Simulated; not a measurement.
Model: Si(111) 1x1 surface, 6 top atoms, 3 bilayers, bottom bilayer H-capped and fixed, every top atom capped by Cl; cell 11.5 x 6.6 Å; about 7 Å thick over the host's atoms, 18 atoms held. These are PBE-D3(BJ) (plane waves to 420 eV, PAW) values and carry that method's errors. Sampling: 1x2x1 k points. The slab states were run without spin polarisation. Results hold for this slab, coverage and mesh. Energies are static: no zero-point or thermal part. Each state was relaxed from one prepared geometry.

One AlH3 a cell is brought to Si(111):Cl. Relaxed result near the molecule:

```
atom    x (Å)  y (Å)   z (Å)
------  -----  -----  ------
Cl(30)  3.849  6.651  11.577
Cl(31)  5.730  3.129  11.578
Cl(46)  7.659  6.648  11.575
Al(a0)  5.965  4.253  14.085
H(a1)   4.650  5.153  14.035
H(a2)   7.407  4.921  13.975
H(a3)   5.856  2.723  14.529
```

Q: What is the energy change on arrival against the free AlH3 and the slab before, and how much of it is dispersion?

A: -0.28 eV (negative: bound); the D3 term gives -0.21 eV of it. Bonds to the surface: Cl(31)-Al(a0) 2.76 Å. The molecule is still intact on arrival: Al keeps its three H atoms, and no H has yet been swapped for Cl.

Here AlH3 is the monomer.
